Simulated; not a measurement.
**CoP$_{3}$ (space group Im-3, No. 204; non-magnetic)**

```cif
data_Co4P12
_chemical_formula_sum 'Co4 P12'
_space_group_name_H-M_alt 'P 1'
_space_group_IT_number 1
_cell_length_a 6.61626
_cell_length_b 6.61626
_cell_length_c 6.61626
_cell_angle_alpha 109.471
_cell_angle_beta 109.471
_cell_angle_gamma 109.471
loop_
_space_group_symop_operation_xyz
  'x, y, z'
loop_
_atom_site_label
_atom_site_type_symbol
_atom_site_fract_x
_atom_site_fract_y
_atom_site_fract_z
_atom_site_occupancy
Co1 Co 0.00000 0.00000 0.50000 1
Co2 Co 0.50000 0.50000 0.50000 1
Co3 Co 0.00000 0.50000 0.00000 1
Co4 Co 0.50000 0.00000 0.00000 1
P1 P 0.85285 0.65276 0.50561 1
P2 P 0.14715 0.34724 0.49439 1
P3 P 0.14715 0.65276 0.79990 1
P4 P 0.85285 0.34724 0.20010 1
P5 P 0.50561 0.85285 0.65276 1
P6 P 0.49439 0.14715 0.34724 1
P7 P 0.79990 0.14715 0.65276 1
P8 P 0.20010 0.85285 0.34724 1
P9 P 0.65276 0.50561 0.85285 1
P10 P 0.34724 0.49439 0.14715 1
P11 P 0.65276 0.79990 0.14715 1
P12 P 0.34724 0.20010 0.85285 1
```

The values are results of an electronic-structure code, PBEsol, PAW, cutoff 420 eV, spin-orbit coupling left out, not measurements. Γ-centred 5×5×5 mesh, Fermi–Dirac width 0.05 eV.

The volume per atom is 13.93 Å³ and the density is 4.52 g/cm³. The band gap is zero and the total energy comes out as -1828.902 eV/atom (σ→0; compares only within this code and set-up).

Whether these cells are dynamically stable was not tested. Seeded moments were not kept for the base. The final runs are not spin-polarised. The zero or small gap of CoP3 can change with the level of theory.
